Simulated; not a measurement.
Start from ZrO2 (space group Pca2_1, No. 29; a = 5.2569 Å, b = 5.0502 Å, c = 5.0705 Å).

Method: Kohn–Sham DFT with the PBEsol functional, run with PAW and 420 eV plane waves, no SOC, no spin polarisation, earlier PAW set.

For the base:

| Item | Value |
|---|---|
| Space group | Pca2_1 (No. 29) |

Now apply this change: every O is replaced by F, then cell and atoms are relaxed.

Tabulated Pauling electronegativity and covalent radius: O 3.44, 0.66 Å; F 3.98, 0.57 Å.

Predict the new space group.

The space group becomes Pbcn (No. 60) (base: Pca2_1 (No. 29)).

What happens to the gap character?

The gap character comes out as indirect, Y–Γ (25 % along) → Γ, with a gap of only 0.18 eV. This is for the non-magnetic state; magnetic states of the d² Zr(II) ions were not tried.

Whether these cells are dynamically stable was not tested. As relaxed here, ZrF2 is a hypothetical phase, not in the database extracts checked. This is not the structure that ZrO2 has at room temperature and ambient pressure. k-point labels follow each cell's own Brillouin zone.
